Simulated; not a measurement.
Ni: Ni interstitial (started 1.47 Å from the nearest host atom), off-centre start

Consider an 8-atom supercell of Ni in the fcc (Cu type) structure (space group Fm-3m, No. 225; a = 3.463 Å; ferromagnetic) at its relaxed geometry.

Modification: a neutral Ni interstitial (started 1.47 Å from the nearest host atom), off-centre start, atoms relaxed at fixed cell.

Level of theory: PBEsol, PAW, 420 eV (scalar-relativistic without spin-orbit coupling). Γ-centred 9×9×9 mesh, Fermi–Dirac width 0.05 eV.

The pressure goes from zero to 75.4 GPa and the largest displacement of a host atom from its site in the perfect cell is 0.21 Å. The final site of the added atom comes out as 6 Ni at 1.94 Å (octahedral).

Cost of the whole job for the changed cell (relaxation, final SCF and bands): very roughly 30 core-minutes.

Other magnetic orders were not ruled out. The cell is small, so the values are those of an ordered compound at a high defect concentration; dilute-limit values will differ. The added atom started off the octahedral site and relaxed onto it. This need not be the lowest interstitial: in fcc metals a split (dumbbell) interstitial is usually lower. The defect cell is spin-polarised and ends with 4.7 μB, a fractional moment that hangs on the mesh and smearing.
